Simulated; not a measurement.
ZnO in the wurtzite type, held in plane at the (0001) lattices named and relaxed along the normal at PBE; compressive side. Left out are strains over 5 %, unequal in-plane strains and gaps under 0.1 eV.

The numbers are results of PBE (plane waves to 420 eV, PAW), not measurements. No spin–orbit coupling; PBE gaps are too small against experiment.

| in-plane lattice of | in-plane strain (%) | PBE gap (eV) |
|---|---|---|
| GaN -3 % | -4.810 | 0.65 |
| GaN -2 % | -3.830 | 0.67 |
| ZnO -3 % | -3.000 | 0.70 |
| GaN -1 % | -2.850 | 0.70 |
| ZnO -2 % | -2.000 | 0.72 |
| GaN | -1.870 | withheld |
| GaN +1 % | -0.8900 | 0.73 |
| GaN +2 % | 0.09000 | 0.74 |

Fit y = a + b x to the rows shown by least squares, with x the second column and y the third, and predict the withheld row.

The fit gives a = 0.747 and b = 0.0186, with a root-mean-square miss of 0.007 on the rows shown. At x = -1.870 it predicts 0.71; the run gives 0.72, a miss of -0.01.
